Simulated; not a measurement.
# Magnetic orders in hypothetical anti-perovskite Mn3SiN

Base system: Mn$_{3}$SiN in the anti-perovskite structure (space group Pm-3m, No. 221; ferromagnetic; a hypothetical phase, not in the database extracts checked).

```
CELL_PARAMETERS angstrom
      3.67680     0.00000     0.00000
      0.00000     3.67680     0.00000
      0.00000     0.00000     3.67680
ATOMIC_POSITIONS crystal
  Mn 0.00000 0.50000 0.50000
  Mn 0.50000 0.00000 0.50000
  Mn 0.50000 0.50000 0.00000
  Si 0.00000 0.00000 0.00000
  N  0.50000 0.50000 0.50000
```

Each order is relaxed in cell and atoms; arrows give the starting signs on the magnetic atoms.

All numbers come from PBEsol, scalar-relativistic without spin-orbit coupling.

Notes on the quantities. energy relative to the base: σ→0; to 0.01 eV only: unlike meshes or grids.

| change | energy relative to the base | volume per atom |
|---|---|---|
| base | 0.00 eV/atom | 9.94 Å³ |
| non-magnetic | +0.03 eV/atom | 9.89 Å³ |
| ↑↓↑↓↑↓ start, q = (1/2, 1/2, 1/2), 10 atoms | 0.00 eV/atom | 10.03 Å³ |
| ↑↓↑↓↑↓ start, q = (0, 1/2, 1/2), 10 atoms | 0.00 eV/atom | 9.99 Å³ |

The magnetic state is the one reached from the starting moments; the real material's order can differ, and small cells can't hold many antiferromagnetic ones. Whether these cells are dynamically stable was not tested. Spin-polarised in the final run: base, ↑↓↑↓↑↓ start, q = (1/2, 1/2, 1/2), 10 atoms and ↑↓↑↓↑↓ start, q = (0, 1/2, 1/2), 10 atoms; the other runs are not. Mn3SiN is magnetic at this level: the non-magnetic cell lies 0.03 eV/atom above the ferromagnetic one, while the three magnetic runs can't be ranked at 0.01 eV/atom.
